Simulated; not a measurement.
Defect calculation: O vacancy + O vacancy (V_O+V_O) in bixbyite In2O3

These are PBE, PAW (plane waves to 420 eV) values and carry that method's errors. A supercell of 80 sites (1×1×1 repeats of a cell of 80 atoms) was used; the energies come from a 2×2×2 Γ-centred sampling of its zone. Sites at the start: the O site; O 2.86 Å away. Energies of charged states are corrected for periodic images (point charge plus alignment at distant sites). Dielectric constants: PBE linear response of the host. Host gap at this level: 0.94 eV. A cell of this size leaves errors of a few tenths of an eV. The semilocal functional narrows the gap, so deep levels can fall outside it. Spin–orbit coupling is left out; it matters little for the O 2p and In 5s band edges. Each state is the lowest found from its start.

Formation energies E_f are given with the Fermi level at the valence-band maximum. Chemical conditions: In-rich (Δμ(O) = -2.59 eV; only phases computed here count, gases as isolated molecules at 0 K); O-rich (Δμ(O) = 0.00 eV; only phases computed here count, gases as isolated molecules at 0 K). Reference phases: O: O2 molecule in a box.

The name describes the start.

Charges with a result: +4, +2, +1, 0. Others weren't obtained, and one of them could lie lower, also by skipping a charge.

| charge | moment (μB) | point group | largest move off a lattice site (Å) | image correction with alignment (eV) | E_f, In-rich (eV) | E_f, O-rich (eV) |
|---|---|---|---|---|---|---|
| +4 | not spin-polarised | C1 | 0.36 | – | – | – |
| +2 | not spin-polarised | C1 | 0.29 | 0.28 | -1.99 | 3.20 |
| +1* | quenched | C1 | 0.29 | – | – | – |
| 0* | not spin-polarised | C1 | 0.21 | – | – | – |

* At this level the carrier isn't localised at the defect: at charge +1 electrons occupy the conduction band; at charge 0 electrons occupy the conduction band. Such a state is shallow or no state of the defect, and this cell gives it no level. At charge +4 both vacancies are fully ionised: their levels are empty and the valence band is full. No formation energy is given for that charge, and it could lie below +2.

Point groups are those of the whole cell at tolerances of 0.03 and 0.1 Å ("near" where only the looser one holds); none is given for unsettled states.

Starting moments that weren't kept: charge +1 began with 1 μB and ended with 0.0.

Flagged in the runs: a host whose relaxation on this sampling wasn't shown to rest, a strain field that reaches the edge of the cell, host ions not shown at rest.

All states together cost very roughly 120 core-minutes.
